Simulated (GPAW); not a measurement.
## σyy against uniaxial strain in antifluorite Mg2Ge (space group 225): C12 (GPAW, PBE)

```
Mg2Ge
1.0
    0.00000     3.21309     3.21309
    3.16489     0.00000     3.21309
    3.16489     3.21309     0.00000
Mg Ge
2 1
Direct
  0.25000   0.25000   0.25000
  0.75000   0.75000   0.75000
  0.00000   0.00000   0.00000
```

Method of the run: PBE, GPAW PAW datasets PBE (gpaw-data 1.0.1) (plane waves; GPAW). Settings: mode = pw; ecut = 780 eV; xc = PBE; kpts = 10 10 10; mesh shift (steps) = 0 0 0; occupations.name = fermi-dirac; occupations.width = 0.01 eV; nbands = -6; convergence.density = 1e-06 e/electron; convergence.energy = 1e-06 eV/electron; convergence.bands = -4; symmetry.symmorphic = false; symmetry.tolerance = 0.0005; maxiter = 100. The cell above is the first row's. The rows stretch one cube axis (x) by the strain ε and hold the other two. Stress is positive in tension. In all rows fractional positions and the k mesh are held.

```
ε (%)  σyy (GPa)
-----  ---------
-1.5      -0.339
-1.0      -0.220
-0.5      -0.107
0.0        0.001
0.5        0.105
1.0        0.203
1.5        0.297
2.0            ?
```

Fit σyy of the 7 rows that show it with a parabola. Least squares gives σyy = 0.0013 + 0.21186·ε - 0.00990·ε². Residuals (row less fit): -0.0002, 0.0005, 0.0001, -0.0003, 0.0002, -0.0003, 0.0002; standard error 0.0004 (degrees of freedom: 4). The slope at ε = 0, 0.21186 GPa per cent, gives C12 ≈ 100 × 0.21186 = 21 GPa, for the static lattice.

Question: What does the fit predict for σyy at ε = 2.0, and how far is the calculated value from it?

Answer: σyy = 0.0013 + 0.21186 × 2.0 - 0.00990 × 2.0² = 0.3854 GPa. The calculation gives 0.387 GPa, 0.0016 GPa above the prediction (0.2 % of the range of σyy in the table). The row lies outside the fitted rows, so this is an extrapolation. From the scatter of the fitted rows alone, a prediction at this place has a standard error of 0.0007 GPa, so the miss is 2.4 times that.

Carrying the step between the two nearest rows on in a straight line would have given 0.391, off by 0.004; series whose last step already gives the withheld value aren't shown. The reference cell has the volume at which an earlier scan in this program and functional put its minimum by a fit. The runs keep the symmetry of the cell, so they don't test it for distortions. The unstrained cell stands at a pressure of 0.00 GPa, and the constants belong to that pressure. By symmetry this strain leaves no force on the atoms; the largest in the rows is 0.000 eV/Å. Cutoffs and mesh are single choices, not tested for convergence of this quantity. Series with a scatter that would blur these digits, or in which a gap closes, are not shown. Strain series were run only where this level's volume lies within 10 % of a first guess from the measured size.
